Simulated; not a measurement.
# What tensor shear ε_yz = +1.67 % does to SiC

Consider SiC (space group P6_3mc, No. 186; a = 3.0790 Å, c = 15.1071 Å). Axes: x lies along a and z along c of the hexagonal cell.

Now apply this change: tensor shear ε_yz = +1.67 % (engineering shear γ = 0.0334); the atoms relax in the strained cell.

Method: Kohn–Sham DFT with the PBEsol functional, run with PAW and 420 eV plane waves, spin-orbit coupling left out, earlier PAW set. k-mesh 10×10×2 (Γ-centred); smearing 0.05 eV (Fermi–Dirac).

```json
[
 {"quantity": "volume per atom", "base": "10.34 Å³", "changed": "10.33 Å³", "shift": "-0.003 Å³"},
 {"quantity": "space group", "base": "P6_3mc (No. 186)", "changed": "Cm (No. 8)", "shift": "–"},
 {"quantity": "energy relative to the base (free energy F)", "base": "0 meV/atom", "changed": "+5.7 meV/atom", "shift": "+5.7 meV/atom"},
 {"quantity": "pressure (mean of the normal stresses, compression positive)", "base": "0.0 kbar", "changed": "0.4 kbar", "shift": "+0.4 kbar"},
 {"quantity": "band gap (an upper bound: an edge found on the path is not a true extremum; both cells)", "base": "1.92 eV", "changed": "1.73 eV", "shift": "-0.19 eV"},
 {"quantity": "largest internal atomic displacement", "base": "–", "changed": "0.011 Å", "shift": "–"},
 {"quantity": "stress (xx, yy, zz, yz, xz, xy; compression positive)", "base": "–", "changed": "(0.10, -0.15, 0.15, -5.31, 0.00, 0.00) GPa", "shift": "–"}
]
```

No phonon test of stability was made.
